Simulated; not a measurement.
Take Ge in the diamond structure (space group Fd-3m, No. 227; a = 5.676 Å) as the base.

Level of theory: PBEsol, PAW, 420 eV (no spin-orbit coupling).

For the base:

| Item | Value |
|---|---|
| Shortest interatomic distance | 2.458 Å |
| Density | 5.28 g/cm³ |
| Bands at Γ | no gap in PBEsol: the s-like conduction level lies below the valence-band top |

Modification: a hydrostatic pressure of 1.8 GPa.

**Question.** How does this affect the shortest interatomic distance, density and valley order?

**Answer.** The shortest interatomic distance falls by 0.021 Å to 2.437 Å; the density rises by 0.137 g/cm³ (5.28 g/cm³ → 5.41 g/cm³); a gap opens at Γ, and the valley order (the lowest conduction-band minima on the path, energy above the VBM, named in the base's zone) becomes Γ 0.13 eV; L along ⟨111⟩ 0.17 eV; a point along ⟨100⟩, about 0.9 Å⁻¹ from Γ 0.46 eV.

The missing gap of the base and the Γ valley lying lowest under pressure are errors of PBEsol: real germanium has an indirect gap, with the L valley lowest. Load acts through the strain it causes; cell and atoms are relaxed under it. No phonon test of stability was made.
